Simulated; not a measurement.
The reference is ZnO in the wurtzite structure (space group P6_3mc, No. 186; a = 3.2352 Å, c = 5.2113 Å).

Level of theory: r2SCAN (plane waves to 500 eV, PAW, no spin-orbit coupling, no spin polarisation), earlier PAW set.

Carriers are added at fixed cell with a uniform background; the Fermi–Dirac width is that of 300 K.

One change was made to it. Results:

| quantity | base | after |
|---|---|---|
| Fermi level relative to the doped band's edge (positive inside the band; to 0.05 eV) | – | +0.35 eV |
| gap between the host's bands | 1.23 eV | 1.51 eV |
| gap character | direct at Γ | direct at Γ |

Problem. Name the change that was made.
A. electrons 5.0×10^21 cm⁻³
B. electrons 7.0×10^21 cm⁻³
C. electrons 1.0×10^22 cm⁻³
D. holes 7.0×10^21 cm⁻³

Solution. D, holes 7.0×10^21 cm⁻³. For comparison, the Fermi level from band edge in the other runs: electrons 5.0×10^21 cm⁻³ gives +2.35 eV; electrons 7.0×10^21 cm⁻³ gives +2.75 eV; electrons 1.0×10^22 cm⁻³ gives +3.20 eV.

Charged cell with a jellium background: band edges are those of the host's band count, energies are not comparable with the neutral cell, and many-body gap narrowing is missing. Whether these cells are dynamically stable was not tested, nor whether the holes, which sit in a flat O 2p band, would spin-polarise.

The program is an electronic-structure code.
